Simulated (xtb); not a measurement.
xtb 6.7.1, GFN1-xTB: Ta(NH)(Cl)(NEt2)2 (CC[N](CC)[Ta](=[NH])([Cl])[N](CC)CC), 34 atoms. The geometry is a generated start, not checked to be a minimum at this level.

```
Item                                                                                                           Result
------------------------  -------------------------------------------------------------------------------------------
method                                                                                                       GFN1-xTB
--acc                                                                                                     1 (default)
--etemp (K)                                                                                             300 (default)
detailed input (--input)  none: ANC optimiser, Lindh (1995) Hessian, microcycle=20, maxdispl=1.0, hlow=0.01 (default)
basis functions                                                                                                   106
valence electrons                                                                                                  80
```

Charge 0 and multiplicity 1 are set for this test and not shown to be the ground state.

The structure is relaxed from this start with --opt LEVEL for the levels crude, sloppy, loose, lax, normal, tight, vtight, extreme, once each. Up to the end of the extreme run atoms move by at most 0.35 Å along an axis.

Question: What is the loosest level that ends within 1 meV of the extreme run, and how many cycles does it take?

Answer: tight: 44 cycles against 94, ending 0.43 meV above.

```
level    cycles  energy above the extreme run (meV)  gradient norm (eV/Å)
-------  ------  ----------------------------------  --------------------
crude         5                                  13                  0.12
sloppy        6                                  10                 0.076
loose         8                                 6.9                 0.073
lax          10                                 5.0                 0.091
normal       18                                 2.1                 0.022
tight        44                                0.43                0.0035
vtight       44                                0.43                0.0035
extreme      94                                   —                0.0025
```
